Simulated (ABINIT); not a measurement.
## Several settings converged on the (100) slab of Li3N (cut from a parent of space group no. 191; 8 atoms in the cell)

```
CELL_PARAMETERS angstrom
      3.63175     0.00000     0.00000
      0.00000     3.85065     0.00000
      0.00000     0.00000    19.24192
ATOMIC_POSITIONS crystal
  Li 0.00000 0.00000 0.36379
  Li 0.00000 0.00000 0.47276
  Li 0.50000 0.50000 0.41828
  N  0.50000 0.00000 0.41828
  Li 0.50000 0.00000 0.52724
  Li 0.50000 0.00000 0.63621
  Li 0.00000 0.50000 0.58173
  N  0.00000 0.00000 0.58173
```

Base method: PBE, norm-conserving pseudopotentials (PseudoDojo nc-sr-05 PBE standard) (plane waves; ABINIT).

Base settings: pseudos = [Li.upf, N.upf]; ecut = 1143 eV; occopt = 3; tsmear = 0.01 eV; ngkpt = 3 3 1; nshiftk = 1; shiftk = 0 0 0; potentials = PseudoDojo nc-sr-05 PBE standard; nband = 19; kptopt = 1.

The count of work is k-points × plane waves × bands × iterations; it is no time. 

**The vacuum**

The mesh stays at the base's, so the ladder's end is converged at best in this setting alone.

Only quantities that move along the ladder and can be compared are tabulated; the gap is left out on so coarse a mesh.

| vacuum between outermost atoms (Å) | free energy less the last step's (meV/atom) | largest difference of a force vector from the last step's (eV/Å) | count of work / last |
|---|---|---|---|
| 3.0 | 1.93 | 0.112 | 0.21 |
| 5.0 | 3.88 | 0.033 | 0.32 |
| 7.0 | 0.90 | 0.010 | 0.45 |
| 14.0 | 0.00 | 0.000 | 1.0 |

Smallest vacuum between outermost atoms (Å) that holds the free energy within 1 meV/atom: not settled: the last two steps still differ by 0.90 meV/atom, over half the tolerance, so the ladder does not show it.

Smallest vacuum between outermost atoms (Å) that holds the forces within 0.02 eV/Å: not settled: the last two steps still differ by 0.010 eV/Å, over half the tolerance, so the ladder does not show it.

**The k-point mesh**

Only quantities that move along the ladder and can be compared are tabulated.

```tsv
ngkpt	free energy less the last step's (meV/atom)	largest difference of a force vector from the last step's (eV/Å)	gap on the mesh (eV)	count of work / last
2 2 1	55.94	0.146	0.787	0.15
3 3 1	-0.02	0.033	0.988	0.26
5 5 1	0.10	0.003	0.953	0.73
6 5 1	0.00	0.000	0.954	1.0
```

Coarsest ngkpt that holds the forces within 0.01 eV/Å of the last step, with all finer ones: 5 5 1; the step before is off by 0.033 eV/Å.

Coarsest ngkpt that holds the free energy within 1 meV/atom of the last step, with all finer ones: 3 3 1, at 0.26 of the last step's count of work; the step before is off by 56 meV/atom.

On the base run: the starting cell has typed, rounded lattice constants, without a prior relaxation at this level. The slab is cut from that crystal, and its faces are unrelaxed. Its lattice was rescaled by up to half a per cent. Spin polarisation is off, though cut faces can carry moments; a gap of a slab can lie between surface states.

Left out of this page: 1 run of the series failed or unconverged.
